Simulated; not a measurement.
Consider BaTe in the rock salt structure (space group Fm-3m, No. 225).

```
BaTe
1.0
    0.00000     3.53236     3.53236
    3.53236     0.00000     3.53236
    3.53236     3.53236     0.00000
Ba Te
1 1
Direct
  0.00000   0.00000   0.00000
  0.50000   0.50000   0.50000
```

Cartesian axes are those of the cell as printed.

Level of theory: PBE (PAW, no spin-orbit coupling).

Perturbation: the cell is stretched by 2.09 % along y with no lateral relaxation, atoms relaxed at fixed cell.

Question: Predict the stress tensor and what it implies for the stiffness.

Answer: Stress of the strained cell less that of the base (GPa, compression positive):
```
  -0.19    0.00    0.00
   0.00   -1.21    0.00
   0.00    0.00   -0.19
```

Then −Δσ_ii/ε with ε = 0.0209 gives secant stiffness values (nonlinear terms included at this strain): C22 ≈ 58 GPa.

No phonon test of stability was made.
